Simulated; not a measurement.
PtS2: tensor shear ε_xy = +0.90 %

The reference is PtS2 in the CdI2 type structure (space group P-3m1, No. 164; a = 3.560 Å, c = 4.382 Å; layered; relaxed with 0.1 eV smearing). Axes: x lies along a and z along c of the hexagonal cell.

Modification: tensor shear ε_xy = +0.90 % (engineering shear γ = 0.0180), atoms relaxed at fixed cell.

Computed with PBEsol-D3(BJ)/PAW, scalar-relativistic without spin-orbit coupling. k-mesh 19×19×13 (Γ-centred); smearing 0.1 eV (Fermi–Dirac).

- Volume per atom = 16.03 Å³ (base 16.03 Å³)
- Space group = P-1 (No. 2) (base P-3m1 (No. 164))
- Energy relative to the base (free energy F) = +1.5 meV/atom
- Pressure (mean of the normal stresses, compression positive) = 0.0 GPa (base 0.0 GPa)
- Band gap = zero (base zero)
- Stress (xx, yy, zz, yz, xz, xy; compression positive) = (0.0, 0.0, 0.0, 0.0, -0.7, -1.7) GPa

Final structure:

```xyz
3
Lattice="3.5595 0.0320 0.0000 -1.7520 3.0666 0.0000 0.0000 0.0000 4.3823" Properties=species:S:1:pos:R:3 pbc="T T T"
Pt     0.0000     0.0000     0.0000
S      1.7805     1.0435     1.1892
S      0.0270     2.0552     3.1931
```

The cells carry an imposed strain or load. Stability against distortions was not tested. All final runs are without spin polarisation. PBEsol-D3(BJ) pulls the layers much too close here: c is far shorter than in real PtS2, which is a semiconductor. The zero gap and the stresses belong to this collapsed structure, not to the real material.
